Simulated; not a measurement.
## A computed series for K: response to strain

Base system: K in the bcc (W type) structure (space group Im-3m, No. 229; relaxed with 0.1 eV smearing).

```yaml
crystal:
  lattice:
    - [-2.60731, 2.60731, 2.60731]
    - [2.60731, -2.60731, 2.60731]
    - [2.60731, 2.60731, -2.60731]
  atoms:
    - { symbol: K, position: [0.00000, 0.00000, 0.00000] }
```

Cartesian axes are those of the cell as printed.

Strains are applied to the cell and any free atomic positions relax; under biaxial strain the out-of-plane vector relaxes too.

Level of theory: PBEsol (plane waves to 420 eV, PAW, no SOC).

Notes on the quantities. energy relative to the base: free energy F.

| biaxial strain, plane normal [111], relaxed out of plane (%) | energy relative to the base (meV/atom) |
|---|---|
| -2.5 | 2.6 |
| -2.08 | 1.8 |
| -1.67 | 1.2 |
| -1.25 | 0.7 |
| -0.83 | ? |
| -0.42 | 0.1 |
| 0 | 0.0 |

### Question
Fit ΔE = Aε² + Bε³ (ε in %) to the rows shown and predict the withheld row.

### Answer
Least squares on the printed values gives A = 0.460 and B = 0.018 meV/atom (largest residual 0.0 meV/atom); this predicts 0.3 meV/atom, and the run gives 0.3 meV/atom, in agreement.

Stability against distortions was not tested.

The program is a code for electronic structure.
